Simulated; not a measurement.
A structure of bcc Nb (1 1 1) on rock-salt PbTe (1 1 1) (film strained to the substrate, started from cuts of the bulks and a machine-learned relaxation; slabs Pb4Te4 and Nb10, which can lie off the formulas) off equilibrium:

```yaml
crystal:
  lattice:
    - [4.64655, 0.00000, -0.02703]
    - [-2.32328, 4.02403, -0.01573]
    - [-1.33127, -0.88115, 25.50566]
  atoms:
    - { symbol: Pb, position: [0.20981, 0.82071, 0.10926] }
    - { symbol: Pb, position: [0.61989, 0.49990, 0.25884] }
    - { symbol: Pb, position: [0.01112, 0.18547, 0.40844] }
    - { symbol: Pb, position: [0.41095, 0.18239, 0.57638] }
    - { symbol: Te, position: [0.46756, 0.50145, 0.02411] }
    - { symbol: Te, position: [0.90760, 0.16240, 0.17183] }
    - { symbol: Te, position: [0.31312, 0.84548, 0.32234] }
    - { symbol: Te, position: [0.71740, 0.54622, 0.47208] }
    - { symbol: Nb, position: [0.12172, 0.54889, 0.65663] }
    - { symbol: Nb, position: [0.77129, 0.86841, 0.62787] }
    - { symbol: Nb, position: [0.83012, 0.91292, 0.73511] }
    - { symbol: Nb, position: [0.47563, 0.23023, 0.69615] }
    - { symbol: Nb, position: [0.53804, 0.27722, 0.81205] }
    - { symbol: Nb, position: [0.18482, 0.59659, 0.77325] }
    - { symbol: Nb, position: [0.24272, 0.63361, 0.89203] }
    - { symbol: Nb, position: [0.88982, 0.95577, 0.84979] }
    - { symbol: Nb, position: [0.93774, 0.98475, 0.95783] }
    - { symbol: Nb, position: [0.58995, 0.30839, 0.92290] }
```

The numbers are results of PBE (plane waves to 420 eV, PAW), not measurements. Spin–orbit coupling is left out; the runs are not spin-polarised. Its k-point mesh 8×8×1, Fermi–Dirac width 0.05 eV.

Task: What forces act on the atoms (eV/Å, in the order given), and what is the pressure?

Result: 
```
atom      Fx      Fy      Fz
----  ------  ------  ------
Pb1   -0.038  -0.007  -0.094
Pb2    0.008  -0.044  -0.085
Pb3    0.038   0.146   0.082
Pb4   -0.013  -0.170  -0.117
Te5    0.217  -0.122  -0.446
Te6   -0.140   0.090   0.205
Te7   -0.062   0.059   0.057
Te8   -0.105   0.033   0.014
Nb9    0.099  -0.052   0.099
Nb10  -0.015   0.189  -0.145
Nb11  -0.017   0.053   0.316
Nb12   0.056   0.022   0.405
Nb13  -0.029  -0.039  -0.177
Nb14  -0.028  -0.066   0.035
Nb15  -0.154   0.102  -0.353
Nb16   0.005  -0.078  -0.195
Nb17  -0.087   0.045  -0.206
Nb18   0.266  -0.161   0.605
```

Pressure: 0.10 GPa.
